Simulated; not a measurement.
Worked example: self-consistent single point of TePb2Se (R3m, 4 atoms in the cell) in the unnamed code.

Method of the run: LDA (PW92), default PAW files made with PBE (plane waves; the unnamed code).

The change in words: lattice scaled by 0.98; kpoints.mp_grid.grid: 7 7 7 → 12 12 12. Reference geometry:
```
CELL_PARAMETERS angstrom
      2.23586     1.29088     7.29832
     -2.23586     1.29088     7.29832
      0.00000    -2.58175     7.29832
ATOMIC_POSITIONS crystal
  Te 0.50228 0.50228 0.50228
  Pb 0.74470 0.74470 0.74470
  Pb 0.25530 0.25530 0.25530
  Se 0.00000 0.00000 0.00000
```

Reference input (self-consistent single point, DFT, LDA (PW92), plane waves, default PAW files made with PBE): basis.ecutwfc = 420 eV; kpoints.mp_grid.grid = 7 7 7; hamiltonian.xc = lda; hamiltonian.pseudopotentials = {kind: paw} (the program's default PAW files); scf.occupations.method = fixed. This run's input differs from it in these lines:

Unnamed-code input:
```diff
@@ -3,9 +3,9 @@
   lattice:
-    - [2.23586400, 1.29087700, 7.29832200]
-    - [-2.23586400, 1.29087700, 7.29832200]
-    - [0.00000000, -2.58175400, 7.29832200]
+    - [2.19114700, 1.26505900, 7.15235600]
+    - [-2.19114700, 1.26505900, 7.15235600]
+    - [0.00000000, -2.53011900, 7.15235600]
   atoms:
-    - { symbol: Te, position_ang: [-0.00000000, 0.00000000, 10.99749110] }
-    - { symbol: Pb, position_ang: [0.00000000, 0.00000000, 16.30509360] }
-    - { symbol: Pb, position_ang: [-0.00000000, 0.00000000, 5.58987240] }
+    - { symbol: Te, position_ang: [-0.00000000, -0.00000050, 10.77754194] }
+    - { symbol: Pb, position_ang: [-0.00000000, -0.00000074, 15.97899271] }
+    - { symbol: Pb, position_ang: [-0.00000000, -0.00000026, 5.47807529] }
     - { symbol: Se, position_ang: [0.00000000, 0.00000000, 0.00000000] }
@@ -15,3 +15,3 @@
   mp_grid:
-    grid: [7, 7, 7]
+    grid: [12, 12, 12]
 hamiltonian:
```

Output, abridged:

```
SCF iter   1: F=—  HF=-35416.904501 eV  |F-HF|=—  |Δ(HF+E_count)|=         —  Δρ=4.28e-3  dr2=1.53e-2  ethr=1.77e-3  ⟨swp⟩=5.0  Hψ=23350  notcnv=0  defer=657
all-band conjugate gradients solve this SCF's bands
preconditioner: auto → Resta (q_TF=auto, 2.434 Å⁻¹)
SCF iter   2: F=—  HF=-35416.896611 eV  |F-HF|=—  |Δ(HF+E_count)|=   7.89e-3  Δρ=2.27e-3  dr2=3.37e-3  ethr=2.55e-5  ⟨swp⟩=3.1  Hψ=12314  notcnv=0  defer=750
SCF iter   3: F=—  HF=-35416.895670 eV  |F-HF|=—  |Δ(HF+E_count)|=   9.41e-4  Δρ=4.24e-4  dr2=3.42e-4  ethr=5.62e-6  ⟨swp⟩=2.0  Hψ=11640  notcnv=0  defer=750
SCF iter   4: F=—  HF=-35416.895595 eV  |F-HF|=—  |Δ(HF+E_count)|=   7.57e-5  Δρ=1.67e-4  dr2=3.55e-5  ethr=5.70e-7  ⟨swp⟩=2.0  Hψ=12198  notcnv=0  defer=718
SCF iter   5: F=—  HF=-35416.895593 eV  |F-HF|=—  |Δ(HF+E_count)|=   1.27e-6  Δρ=6.30e-5  dr2=6.34e-6  ethr=5.92e-8  ⟨swp⟩=2.0  Hψ=12201  notcnv=0  defer=524
SCF iter   6: F=-35416.895591 eV  HF=-35416.895591 eV  |F-HF|=2.80e-8  |Δ(HF+E_count)|=   2.82e-6  Δρ=1.10e-5  dr2=9.18e-8  ethr=1.67e-10  ⟨swp⟩=10.8  Hψ=47052  notcnv=0
SCF 1 converged in 6 iterations: F = -35416.895591 eV  dr2 = 9.18e-8
Free energy (F): -35416.895591 eV
Internal energy: -35416.895591 eV  (E = F + TS)
E sigma→0 (E₀):  -35416.895591 eV
Fermi energy:    9.277240 eV
--- Forces (eV/Å), atoms counted from 1 ---
  atom   1  Te     0.00000000     0.00000000    -0.18779501
  atom   2  Pb     0.00000000     0.00000000    -0.02245394
  atom   3  Pb     0.00000000    -0.00000000     0.08288693
  atom   4  Se     0.00000000    -0.00000000     0.12734904
--- Stress (GPa, compression-positive) ---
        0.345682       0.000000      -0.000000
        0.000000       0.345682       0.000000
       -0.000000       0.000000       0.331064
  P = ⅓ Tr σ = 0.3408 GPa (3.408 kbar)
  The stress holds the Pulay correction. Without it, at fixed plane waves, as pw.x and ABINIT print it: P = 0.3149 GPa
```

The run converged in 6 iterations. Against the reference run the free energy falls by 13.3 meV/atom, the pressure goes from -2.58 to 0.34 GPa, the largest force goes from 0.143 to 0.188 eV/Å and the gap on the mesh goes from 0.534 to 0.307 eV. The fall in the gap can't be put down to the compression alone: on the 12 × 12 × 12 mesh the lowest conduction level lies away from Γ, and the 7 × 7 × 7 mesh, which is coarser, can miss such a band edge.

The starting cell comes from a database of computed structures (which also holds hypothetical and non-ambient phases and stackings), without a prior relaxation at this level. Its lattice was rescaled by up to half a per cent. One atom was moved a little off its site on purpose. For this run, on top of that: lattice scaled by 0.98. Spin-orbit coupling is off. The unnamed code's pressure includes its estimate of the finite-basis (Pulay) stress.

Cost on one core of a shared machine: roughly 80 s.
